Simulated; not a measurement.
Base system: SnS2 in the CdI2 type structure (space group P-3m1, No. 164; a = 3.661 Å, c = 5.964 Å; layered, stacked along the Cartesian z axis). Axes: x lies along a and z along c of the hexagonal cell.

Level of theory: r2SCAN+rVV10 (plane waves to 500 eV, PAW, without spin-orbit coupling).

For the base:

| Item | Result |
|---|---|
| Pressure | 0.00 GPa |
| Smallest direct gap | 2.23 eV |
| Band gap | 1.76 eV |

Now apply this change: tensor shear ε_xy = +0.94 % (engineering shear γ = 0.0188); the atoms relax in the strained cell.

Q: What happens to the energy relative to the base, pressure, smallest direct gap and band gap?

A: The energy rises by 1.3 meV/atom; the pressure (mean of the normal stresses, compression positive) stays essentially unchanged (0.00 GPa against 0.01 GPa); the smallest direct gap falls by 0.02 eV, from 2.23 eV to 2.21 eV; the band gap shrinks by 0.09 eV to 1.67 eV.

Stability against distortions was not tested.

The program is a code for electronic structure.
